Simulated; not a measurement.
Base system: SiC in the wurtzite structure (space group P6_3mc, No. 186; a = 3.075 Å, c = 5.049 Å). Axes: x lies along a and z along c of the hexagonal cell.

Computed with r2SCAN (PAW, no spin-orbit coupling), earlier PAW set.

Strains are applied to the cell and any free atomic positions relax; under biaxial strain the out-of-plane vector relaxes too.

One change was made to it. Results:

```json
[
 {"quantity": "valence-band top at Γ (three highest levels, from the VBM)", "base": "0.00, 0.00, -0.11 eV", "after": "0.00, 0.00, -0.07 eV"},
 {"quantity": "electron mass (principal values)", "base": "0.26, 0.43, 0.43 mₑ (at K)", "after": "0.26, 0.43, 0.43 mₑ (at K)"},
 {"quantity": "band gap", "base": "2.65 eV", "after": "2.69 eV"}
]
```

**Question.** Name the change that was made.
A. strain tensor (xx, yy, zz, yz, xz, xy) = (+1.47, +0.03, +1.15, −0.08, −0.31, −0.97) %
B. biaxial strain −4.54 %, plane normal [001], relaxed out of plane
C. uniaxial strain ε_yy = +5.48 %
D. isotropic strain −0.57 %
E. biaxial strain +0.37 %, plane normal [001], relaxed out of plane

**Answer.** E, biaxial strain +0.37 %, plane normal [001], relaxed out of plane. For comparison, the band gap in the other runs: strain tensor (xx, yy, zz, yz, xz, xy) = (+1.47, +0.03, +1.15, −0.08, −0.31, −0.97) % gives 2.56 eV; uniaxial strain ε_yy = +5.48 % gives 2.41 eV; isotropic strain −0.57 % gives 2.63 eV; biaxial strain −4.54 %, plane normal [001], relaxed out of plane gives 1.99 eV.

Masses are band curvatures over ±0.01 Å⁻¹ around the edge. Whether these cells are dynamically stable was not tested.
